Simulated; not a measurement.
zinc blende InAs, (001) cell, strained to GaSb -2.0% (held in plane at the lattice of GaSb strained by -2 %): strain -1.45 and -1.45 % in plane, +1.47 % along the normal after relaxing.

```yaml
crystal:
  lattice:
    - [4.31164, 0.00000, 0.00000]
    - [0.00000, 4.31164, 0.00000]
    - [0.00000, 0.00000, 6.27803]
  atoms:
    - { symbol: In, position: [0.00000, 0.00000, 0.00000] }
    - { symbol: As, position: [0.50000, 0.00000, 0.25000] }
    - { symbol: In, position: [0.50000, 0.50000, 0.50000] }
    - { symbol: As, position: [0.00000, 0.50000, 0.75000] }
```

Values marked by level come from PBE (plane waves to 420 eV, PAW); r2SCAN (plane waves to 500 eV, PAW); PBE with spin-orbit coupling (plane waves to 420 eV, PAW); HSE06 (plane waves to 420 eV, PAW); HSE06 with spin-orbit coupling (plane waves to 420 eV, PAW). Geometries and values that name no level are of the first. Values not marked SOC have no spin–orbit coupling; PBE gaps are too small against experiment. Its k-point mesh 7×7×5, Fermi–Dirac width 0.01 eV. HSE06 ran on meshes of its own (5×5×3, 4×4×3); its edges and gaps are taken over the mesh and over extra points off it, mostly where PBE has its edges.

All levels ran on one geometry.

```tsv
level	mesh	gap (eV)	valence edge over the mean potential (eV)	conduction edge (eV)
PBE	7×7×5	under 0.05	–	–
r2SCAN	7×7×5	under 0.05	–	–
HSE06	5×5×3	…	…	…
PBE+SOC	7×7×5	under 0.05	–	–
HSE06+SOC	4×4×3	…	–	–
```

Question: Complete the blanks.

Answer: 
- HSE06, gap (eV): 0.16
- HSE06, valence edge over the mean potential (eV): 1.49
- HSE06, conduction edge (eV): 1.65
- HSE06+SOC, gap (eV): 0.05
